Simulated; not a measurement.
RuP$_{2}$ (Pnnm), PBEsol, rigid bands run with an electronic-structure code. Band gap 0.46 eV, N_c = 3.81e19 cm⁻³ and N_v = 2.65e19 cm⁻³ at 300 K, conductivity masses along y (a = (5.10, 0.00, 0.00) Å; b = (0.00, 5.87, 0.00) Å; c = (0.00, 0.00, 2.86) Å) of 1.66 mₑ (electrons) and 0.243 mₑ (holes). Take k_BT = 0.02585 eV.

Task: What built-in voltage has an abrupt junction with N_A = 1e16 and N_D = 1e17 cm⁻³, all dopants ionised?

Result: V_bi = E_g/e − (k_BT/e) ln(N_c N_v/(N_A N_D)) = 0.46 − 0.02585 × 13.83 = 0.10 V, for the computed gap.

Task: What thermal injection velocity √(2k_BT/πm) limits a ballistic channel along the direction named?

Result: 4.18e6 cm/s for electrons and 1.09e7 cm/s for holes, a ratio of √(m_h/m_e) = 0.383, for dilute carriers.

Task: Find the intrinsic carrier density and the intrinsic Fermi level.

Result: n_i = √(N_c N_v) exp(−E_g/2k_BT) = 3.18e19 × exp(−8.90) = 4.3e15 cm⁻³. The level lies (k_BT/2) ln(N_v/N_c) = -5 meV from mid-gap (positive towards the conduction band). Each 0.1 eV added to the gap lowers n_i by a factor of 6.9.

Rigid bands with the computed gap; masses take one relaxation time for all states. Spin-orbit coupling is left out; where it splits the top of the valence band, N_v and the p-type Seebeck coefficient come out somewhat high without it.

Formula and space group known from diffraction (Crystallography Open Database), not checked to be the room-temperature form: RuP2 (Pnnm).
